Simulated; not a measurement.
Consider the energy of one form of BaTiO3 over another. The value is E(A) − E(B), in meV per atom.

A: BaTiO3 (R3m), 5 atoms in the cell; spin state with PBE: run without spin.
```
CELL_PARAMETERS angstrom
      2.86305     1.65298     2.35643
     -2.86305     1.65298     2.35643
      0.00000    -3.30596     2.35643
ATOMIC_POSITIONS crystal
  Ba 0.00620 0.00620 0.00620
  Ti 0.52041 0.52041 0.52041
  O  0.48961 0.48961 0.97896
  O  0.48961 0.97896 0.48961
  O  0.97896 0.48961 0.48961
```

B: BaTiO3 (cubic perovskite, Pm-3m), 5 atoms in the cell; spin state with PBE: run without spin. Conventional cell: a = b = c = 4.0191 Å, α = β = γ = 90.00°. This is the high-temperature phase, held cubic by symmetry; with static nuclei it is a saddle point, unstable to the polar Ti displacement.

The program with PAW potentials; structures come from PBE relaxations, nuclei static, no net charge. The program runs with its default PAW set. Other levels take these structures, unless marked own geometry. The lattices are those relaxed with PBE, so at other levels the solids can be strained, which adds to the spread. A dispersion term (D3(BJ), or D4 for r2SCAN) was computed beside these levels and is taken off wherever the name lacks it. The PAW files were made for PBE and serve at the other functionals too. Space groups of crystals are read within 0.01 Å. The runs are scalar-relativistic, without spin-orbit coupling.

Levels: LDA, PBEsol, r2SCAN, r2SCAN+D4, r2SCAN (own geometry).

Q: Do the levels agree on which is lower?

A: BaTiO3 (cubic perovskite, Pm-3m) (B): LDA (6); too close to call: PBEsol (-1); BaTiO3 (R3m) (A): r2SCAN (-8), r2SCAN+D4 (-6), r2SCAN (own geometry) (-9) (values in meV/atom; within 2 meV/atom of zero counts as too close to call). The levels shown span 15 meV/atom, from r2SCAN (own geometry) (-9) to LDA (6). They disagree on the sign, but LDA's value is taken on the PBE lattices: LDA prefers smaller cells and so penalises the larger R3m cell more. It does not show that the cubic form is lower once both are relaxed with LDA.
